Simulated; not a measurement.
Cells marked so need not be the phases stable at ambient conditions, and some may be hypothetical.

The gap is the functional's own, uncorrected, and κ follows it; spin-orbit coupling is left out. Mid-gap values are interpolated between the computed energies.

A. LiNbO3 (R3c, 10 atoms a cell, 10.6 Å³ an atom), along the normal of (001)
B. SrSnO3 (I4/mcm, not sure to be the ambient phase, 10 atoms a cell, 13.3 Å³ an atom), along the normal of (110)
C. AlN (P6_3/mmc, not sure to be the ambient phase, 4 atoms a cell, 9.9 Å³ an atom, -5 GPa at this level), along the normal of (100)

**Question.** Rank these by mid-gap decay constant of the slowest evanescent state (highest first), as the program with r2SCAN gives it.

**Answer.** A (0.43 1/Å), C (0.31 1/Å), B (0.26 1/Å)
